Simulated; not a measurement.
Abridged unnamed-code output:

```
Pseudopotential: Te, paw, valence charge 16
Pseudopotential: Mo, paw, valence charge 14
Crystal: 6 atoms, lattice volume = 155.021 Å³
Basis set: ecut = 420 eV, 2981 PW (Γ), exchange–correlation on 48×48×192 points (8 copies of the dense FFT grid, shifted against one another)
Bands: 56, of which v1, the nominal top of the filled ones, is band 46 counted from 1 (45 counted from 0)
Symmetry: 12 space group operations
k-points: 20 of 128 (time reversal used)
Functional: x = pbe(κ = 0.804, μ = 0.2195149727645171), c = pbe(β = 0.06672455060314922), warm-up for x = pbe(κ = 0.804, μ = 0.2195149727645171) + 0.25 (exact …
SCF iter   1: F=—  HF=-37833.416835 eV  |F-HF|=—  |Δ(HF+E_count)|=         —  Δρ=4.20e-3  dr2=8.48e-3  ethr=1.77e-3  ⟨swp⟩=7.0  Hψ=4456  notcnv=0
SCF iter   2: F=—  HF=-37833.426272 eV  |F-HF|=—  |Δ(HF+E_count)|=   9.44e-3  Δρ=2.24e-3  dr2=4.33e-3  ethr=9.22e-6  ⟨swp⟩=4.8  Hψ=3170  notcnv=0  defer=23
SCF 1 stopped early in 6 iterations: F = -37833.429306 eV  dr2 = 5.81e-5
Crystal: 6 atoms, lattice volume = 155.021 Å³
Functional: x = pbe(κ = 0.804, μ = 0.2195149727645171) + 0.25 (exact − pbe) at short range (hse, ω = 0.20786987370883472 Å⁻¹), c = pbe(β = 0.06672455060314922); HSE06 as pw.x's `hse` composes it (authors' and Libxc's form: `xc: wpbeh`)
SCF iter   1: F=—  HF=-37855.155716 eV  |F-HF|=—  |Δ(HF+E_count)|=         —  Δρ=1.05e-2  dr2=4.02e-1  ethr=6.31e-7  ⟨swp⟩=9.5  Hψ=5317  notcnv=0
SCF iter   2: F=—  HF=-37855.380631 eV  |F-HF|=—  |Δ(HF+E_count)|=   2.25e-1  Δρ=1.95e-2  dr2=2.24e0  ethr=6.31e-7  ⟨swp⟩=5.7  Hψ=5033  notcnv=0  defer=2  recentre
SCF 2 stopped early in 8 iterations: F = -37855.108456 eV  dr2 = 1.87e-6
Crystal: 6 atoms, lattice volume = 155.021 Å³
SCF iter   1: F=—  HF=-37855.108667 eV  |F-HF|=—  |Δ(HF+E_count)|=         —  Δρ=5.06e-5  dr2=9.97e-6  ethr=1.22e-6  ⟨swp⟩=5.2  Hψ=2363  notcnv=0
SCF iter   2: F=—  HF=-37855.108667 eV  |F-HF|=—  |Δ(HF+E_count)|=   1.84e-7  Δρ=2.13e-5  dr2=6.43e-7  ethr=5.50e-10  ⟨swp⟩=2.4  Hψ=5061  notcnv=0  defer=5
SCF 3 converged in 4 iterations: F = -37855.108667 eV  dr2 = 7.85e-9
Free energy (F): -37855.108668 eV
Internal energy: -37855.108668 eV  (E = F + TS)
E sigma→0 (E₀):  -37855.108668 eV
Fermi energy:    12.221382 eV
```

What was computed, and what are the main results?

MoTe2 in a constructed stacking (two parallel layers per cell, the second shifted sideways; space group P-6m2, No. 187; not the natural 2H form), 6 atoms in the cell, with the unnamed code, HSE06, PAW, cutoff 420 eV, spin-orbit coupling left out. The last SCF converged to F = -37855.108668 eV, or -6309.1848 eV per atom. The total energy compares only with runs of the same code, potentials and settings.

This is a single point at the geometry relaxed with r2SCAN+rVV10; it was not relaxed again with HSE06. The hybrid gap, 1.24 eV and indirect, comes from the SCF mesh plus the semilocal run's edge points and a few special points and is an upper bound. Spin-orbit coupling is missing from the scalar runs, and it is large for Te. No symmetry-breaking start was tried, so stability is untested.
